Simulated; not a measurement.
Consider this model of amorphous In9Ga9Zn9O41Ta2.

```
Ga9In9Ta2Zn9O41
1.0
    9.88019     0.00224    -0.02910
    0.00224     9.87548     0.18152
   -0.02910     0.18152     9.09622
In Ga Zn O Ta
9 9 9 41 2
Direct
  0.41199   0.60312   0.85544
  0.66703   0.32101   0.72945
  0.94730   0.29599   0.99662
  0.25613   0.28146   0.22992
  0.36134   0.42109   0.52462
  0.76874   0.95478   0.54566
  0.83579   0.66997   0.22542
  0.97172   0.52491   0.61635
  0.99877   0.17948   0.64416
  0.67673   0.63529   0.52732
  0.18329   0.63369   0.34739
  0.33066   0.93965   0.25317
  0.43175   0.12223   0.94930
  0.30915   0.08137   0.58977
  0.81613   0.00651   0.86553
  0.03889   0.94301   0.34402
  0.77258   0.02890   0.19599
  0.42638   0.77597   0.49379
  0.14224   0.82038   0.66008
  0.22818   0.36760   0.85972
  0.75798   0.68488   0.83682
  0.48198   0.59084   0.24301
  0.14289   0.03426   0.99949
  0.89422   0.32763   0.32168
  0.57488   0.83571   0.07819
  0.56701   0.17987   0.39586
  0.49925   0.88357   0.75431
  0.97083   0.09693   0.92352
  0.26401   0.20472   0.99455
  0.74715   0.45927   0.23195
  0.16784   0.53306   0.52332
  0.43374   0.06364   0.75098
  0.38995   0.42176   0.75410
  0.56590   0.74422   0.88835
  0.16218   0.84366   0.97589
  0.83144   0.86067   0.74757
  0.76740   0.38729   0.93213
  0.34439   0.75159   0.29731
  0.17208   0.03907   0.22831
  0.04486   0.35095   0.78748
  0.90199   0.89318   0.21686
  0.77817   0.13086   0.70361
  0.31497   0.48015   0.29091
  0.12022   0.80235   0.44588
  0.90115   0.34360   0.52765
  0.04208   0.67182   0.76582
  0.54988   0.30431   0.54218
  0.84995   0.66229   0.45912
  0.05920   0.64064   0.19473
  0.15129   0.02564   0.68357
  0.73345   0.53704   0.69548
  0.88206   0.66295   0.99800
  0.57123   0.24041   0.93018
  0.79466   0.21367   0.17161
  0.51925   0.50614   0.04705
  0.26140   0.23351   0.47387
  0.49171   0.25854   0.21188
  0.69669   0.98382   0.01548
  0.49972   0.59194   0.47784
  0.05297   0.33128   0.18683
  0.22703   0.54957   0.96571
  0.63014   0.72694   0.24157
  0.66009   0.01914   0.35793
  0.34246   0.76133   0.68327
  0.38973   0.97124   0.44850
  0.60497   0.81282   0.57542
  0.94174   0.05734   0.46009
  0.42370   0.96918   0.07964
  0.08097   0.67769   0.97716
  0.63409   0.35891   0.09737
```

Methods: PBE, scalar-relativistic without spin-orbit coupling; r2SCAN, scalar-relativistic without spin-orbit coupling; HSE06, scalar-relativistic without spin-orbit coupling. Neutral PBE cell, which sets geometry, pressure and energy: sampling: a 2×2×2 Γ-centred mesh; Fermi-Dirac width 0.02 eV; no spin polarisation. Exact exchange is cut at the faces of this 9 Å cell, which leaves hybrid gaps a finite-size error.

The cell was made by melting and quenching with the CHGNet potential and then relaxed with DFT. O atoms were pushed apart under 1.9 Å during the dynamics, to hinder bonds among them. The hot cell started wider than the set density and was brought back towards it in steps. It is the lowest in DFT energy of 2 quenches. It is a model cell: composition and starting density were chosen by hand, and all elements were melted together. No dispersion term was used. Its density started from a set value of 6.12 and ended at 6.11 g/cm³. The simulated quench (nominally 210 K/ps over its main leg) is rapid and tends to freeze in more defects than a deposited or slowly cooled glass has. A cell of this size samples the disorder only roughly. The volume was held where the preparation left it and the shape relaxed.

Task: Give the pressure and the spacing of the highest filled and lowest empty levels.

Result: 
```yaml
Pressure on a 2×2×2 Γ-centred mesh: 3.01 GPa
Largest force and stress component on that mesh (the relaxation ran on the zone centre alone): 0.08 eV/Å and 3.1 GPa
Level gap on a 2×2×2 Γ-centred mesh (PBE): 1.15 eV
Level gap at the zone centre (PBE): 1.14 eV
Level gap at the zone centre (r2SCAN): 1.59 eV
Level gap at the zone centre (HSE06): 2.74 eV
Distance between the nearest levels spread over more than a fifth of the atoms or a third of the atoms of their main element (six at least) (PBE, zone centre): 1.42 eV
```

Task: At PBE and the zone centre, how localised are the states just below and above the Fermi level (participation number: the atoms over which a state spreads)?

Result: The highest filled state is spread over 9.5 atoms' worth, largest on O62, with weights by element (charge in smoothed Voronoi cells) O 0.80, Zn 0.17, In 0.01. The lowest empty state is spread over 61.8 atoms' worth, largest on In4, with weights by element (charge in smoothed Voronoi cells) O 0.53, In 0.20, Zn 0.13.

At PBE the levels at the filled edge of the gap are localised (band-tail or defect states), and the nearest spread-out levels lie 1.4 eV apart at the zone centre.

Neighbours within In-In 3.12 Å, In-Ga 2.90 Å, In-Zn 2.90 Å, In-O 2.74 Å, In-Ta 3.12 Å, Ga-Ga 2.68 Å, Ga-Zn 2.68 Å, Ga-O 2.24 Å, Ga-Ta 2.90 Å, Zn-Zn 2.68 Å, Zn-O 2.32 Å, Zn-Ta 2.90 Å, O-O 1.58 Å, O-Ta 2.60 Å, Ta-Ta 3.12 Å count as bonded. Two cations that share two anions don't count as bonded, nor two that share one unless they lie closer than In-In 3.04 Å, In-Ga 2.82 Å, In-Zn 2.82 Å, In-Ta 3.04 Å, Ga-Ga 2.61 Å, Ga-Zn 2.61 Å, Ga-Ta 2.82 Å, Zn-Zn 2.61 Å, Zn-Ta 2.82 Å, Ta-Ta 3.04 Å.

Added carriers, by PBE, scalar-relativistic without spin-orbit coupling run with an electronic-structure code on the zone centre alone. Charged cells keep the cell fixed and stand in a uniform background, with no image correction, at a width of 0.01 eV; where the count is odd the moment is locked at 1 μB, unless the neutral cell bore moments. Each starts from the undistorted neutral geometry alone. PBE's self-interaction favours spread-out carriers, so it can miss traps that a hybrid finds.

Task: What happens at PBE when the cell takes an extra electron and the atoms relax?

Result: Relaxation lowers the charged cell by 0.01 eV. The largest moves are O56 0.03 Å, O45 0.02 Å, In3 0.02 Å, O63 0.02 Å. The level that holds the added charge spreads over 61.6 atoms' worth, most on In4 (weight 0.04): a carrier spread over the cell. No bond crosses its cut-off with a change of over 0.15 Å (metal-metal contacts aside). Made neutral again at that geometry, the cell lies +0.01 eV from the neutral start.

Task: What happens at PBE when the cell takes a hole and the atoms relax?

Result: Relaxation lowers the charged cell by 0.12 eV. The largest moves are O55 0.09 Å, O59 0.08 Å, O31 0.05 Å, O53 0.05 Å. The level that was emptied spreads over 10.5 atoms' worth, most on O62 (weight 0.18): a partly localised carrier. No bond crosses its cut-off with a change of over 0.15 Å (metal-metal contacts aside). Made neutral again at that geometry, the cell lies +0.17 eV from the neutral start.
